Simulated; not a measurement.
## A computed series for MgS: alloy series

Consider MgS in the rock salt structure (space group Fm-3m, No. 225; a = 5.230 Å).

The other end (x = 1) is MgSe in the rock salt structure (space group Fm-3m, No. 225): 20.89 Å³/atom, gap 1.77 eV.

Se replaces a fraction x of S; each row is one arrangement (x, atoms in the cell, starting space group or random), fully relaxed.

Level of theory: plane-wave PAW DFT at the PBE level (unnamed code 420 eV), without spin-orbit coupling.

Notes on the quantities. bowing parameter b of this ordering: Eg = [1−x] Eg[0] + x Eg[1] − b x [1−x].

```tsv
variant	mixing energy	bowing parameter b of this ordering	shortest interatomic distance
base	–	–	2.615 Å
x(Se) = 0.333, 6 atoms, I4/mmm	+15 meV/atom	0.2 eV	2.568 Å
x(Se) = 0.333, 6 atoms, Immm	+11 meV/atom	0.9 eV	2.597 Å
x(Se) = 0.5, 8 atoms, Pmmn	+11 meV/atom	1.4 eV	(withheld)
x(Se) = 0.667, 6 atoms, Immm	+10 meV/atom	0.7 eV	2.635 Å
x(Se) = 0.667, 6 atoms, I4/mmm	+13 meV/atom	0.2 eV	2.604 Å
x(Se) = 0.75, 8 atoms, P4/mmm	+12 meV/atom	0.4 eV	2.619 Å
x(Se) = 0.75, 8 atoms, Cmmm	+12 meV/atom	1.2 eV	2.682 Å
```

**Question.** What belongs in the blanks?

**Answer.** 
- x(Se) = 0.5, 8 atoms, Pmmn, shortest interatomic distance: 2.612 Å

Each cell is one ordered arrangement of few atoms, which overstates ordering effects compared with a random alloy. Stability against distortions was not tested.
